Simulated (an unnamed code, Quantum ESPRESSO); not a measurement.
An unnamed-code input for a self-consistent single point of Lu₂AlCo₃ (R-3m, 6 atoms in the cell) (DFT, LDA (PW92), plane waves, PAW files made with PBE):

Unnamed-code input:
```yaml
# Lu2AlCo3
crystal:
  lattice:
    - [2.595511, 1.498520, 3.794530]
    - [-2.595511, 1.498520, 3.794530]
    - [0.000000, -2.997038, 3.794530]
  atoms:
    - { symbol: Lu, position: [0.371153, 0.371153, 0.371153] }
    - { symbol: Lu, position: [0.628847, 0.628847, 0.628847] }
    - { symbol: Al, position: [0.000000, 0.000000, 0.000000] }
    - { symbol: Co, position: [0.500000, 0.000000, 0.000000] }
    - { symbol: Co, position: [0.000000, 0.500000, 0.000000] }
    - { symbol: Co, position: [0.000000, 0.000000, 0.500000] }
kpoints:
  mp_grid:
    grid: [6, 6, 6]
hamiltonian:
  xc: lda
  pseudopotentials:
    paw: { folder: ./paw }
    kind: paw
scf:
  occupations:
    method: fermi_dirac
    width: 0.0073 Ry
output:
  forces: true
  eigenvalues: true
  stress: true
```

Translate this input to Quantum ESPRESSO.

This is the input that was run; spellings and numerical settings could be chosen otherwise.

```fortran
&CONTROL
   calculation = 'scf'
   prefix = 'pwscf'
   outdir = './work'
   pseudo_dir = './'
   verbosity = 'high'
   tprnfor = .true.
   tstress = .true.
/
&SYSTEM
   ibrav = 5
   celldm(1) = 9.13750420
   celldm(4) = 0.4237400966
   nat = 6
   ntyp = 3
   ecutwfc = 55
   ecutrho = 440
   occupations = 'smearing'
   smearing = 'fermi-dirac'
   degauss = 0.0073499
/
&ELECTRONS
   conv_thr = 1.0d-10
/
ATOMIC_SPECIES
Lu   174.9668  Lu.pz-spdn-rrkjus_psl.1.0.0.UPF
Al    26.9815  Al.pz-n-rrkjus_psl.1.0.0.UPF
Co    58.9332  Co.pz-n-rrkjus_psl.1.0.0.UPF
ATOMIC_POSITIONS {bohr}
Lu    0.00000000    0.00000000    7.98419413
Lu    0.00000000    0.00000000   13.52767329
Al    0.00000000    0.00000000    0.00000000
Co    2.45240276   -1.41589540    3.58531124
Co    0.00000000    2.83179079    3.58531124
Co   -2.45240276   -1.41589540    3.58531124
K_POINTS {automatic}
6 6 6  0 0 0
```

Basis, cutoffs, solver keys and any potentials are the target program's own. This input uses DFT, LDA (PZ), plane waves, PSlibrary ultrasoft (LDA) pseudopotentials. LDA parametrisations can differ slightly between programs. The width in Ry is rounded to four decimals.

The starting cell comes from a database of computed structures (which also holds hypothetical and non-ambient phases and stackings), without a prior relaxation at this level. Its lattice was rescaled by a random factor within 2.5 % of one.
